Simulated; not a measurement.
ZnO under load (space group P6_3mc), PBE with spin-orbit coupling, rigid bands run with an electronic-structure code. Condition of this run: biaxial stress in the c plane of 4.4 GPa (compression positive) (the target of the relaxation). Band gap 0.76 eV, N_c = 1.60e18 cm⁻³ and N_v = 8.76e19 cm⁻³ at 300 K, conductivity masses along z (a = (3.17, 0.00, 0.00) Å; b = (-1.58, 2.74, 0.00) Å; c = (0.00, 0.00, 5.32) Å) of 0.160 mₑ (electrons) and 2.64 mₑ (holes). Take k_BT = 0.02585 eV.

Task: What thermal injection velocity √(2k_BT/πm) limits a ballistic channel along the direction named?

Result: 1.35e7 cm/s for electrons and 3.31e6 cm/s for holes, a ratio of √(m_h/m_e) = 4.06, for dilute carriers.

Task: A film of it is 8 nm thick, with its normal along the direction named. Estimate the confinement energies in an infinite well.

Result: ħ²π²/(2m t²) = 0.376 eV·nm²/(m/mₑ × t²) gives 36.7 meV for electrons and 2.23 meV for holes, so the gap would widen to about 0.80 eV. Finite barriers and nonparabolic bands lower this, and with several valleys or bands the heaviest mass along the normal sets the lowest level, not this average.

Task: Find the intrinsic carrier density and the intrinsic Fermi level.

Result: n_i = √(N_c N_v) exp(−E_g/2k_BT) = 1.18e19 × exp(−14.70) = 4.9e12 cm⁻³. The level lies (k_BT/2) ln(N_v/N_c) = 52 meV from mid-gap (positive towards the conduction band). Each 0.1 eV added to the gap lowers n_i by a factor of 6.9.

Rigid bands with the computed gap, which PBE puts far too low for ZnO, so the real intrinsic density is lower by many orders of magnitude; masses take one relaxation time for all states. Geometry: cell and atoms relaxed with PBEsol.
